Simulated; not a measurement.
BaTiO3 under a change: biaxial strain +4.12 %, plane normal [001], relaxed out of plane

Start from BaTiO$_{3}$ (space group P4mm, No. 99; a = 3.972 Å, c = 4.113 Å). Axes: x, y, z lie along a, b, c of the conventional cell.

Perturbation: tensile biaxial strain of 4.12 % in the plane normal to [001], as in epitaxy on a mismatched substrate; the out-of-plane cell vector and the atoms relax.

The values are results of r2SCAN (plane waves to 500 eV, PAW, without spin-orbit coupling), not measurements. Settings: 8×8×8 k-points, 0.05 eV Fermi–Dirac smearing.

```csv
quantity,base,changed,shift
volume per atom,12.98 Å³,13.45 Å³,+0.47 Å³
shortest interatomic distance,1.821 Å,1.844 Å,+0.023 Å
energy relative to the base (free energy F),0 meV/atom,+37 meV/atom,+37 meV/atom
"pressure (mean of the normal stresses, compression positive)",-0.01 GPa,-7.07 GPa,-7.067 GPa
band gap,2.23 eV,2.05 eV,-0.18 eV
gap character,"indirect, A → Γ","indirect, A → Γ",–
smallest direct gap,2.70 eV,2.30 eV,-0.40 eV
width of the top valence band,1.30 eV,0.96 eV,-0.34 eV
out-of-plane strain,–,-4.40 %,–
ratio −ε⊥/ε∥,–,1.07,–
```

The strained cell keeps the space group P4mm, with the polar axis out of plane. Tensile strain favours in-plane polarisation in BaTiO$_{3}$, which this symmetry rules out, so the strained values are those of a symmetry-held state and not of the expected ground state. Stability against distortions was not tested. All final runs are without spin polarisation.

The program is an electronic-structure code.
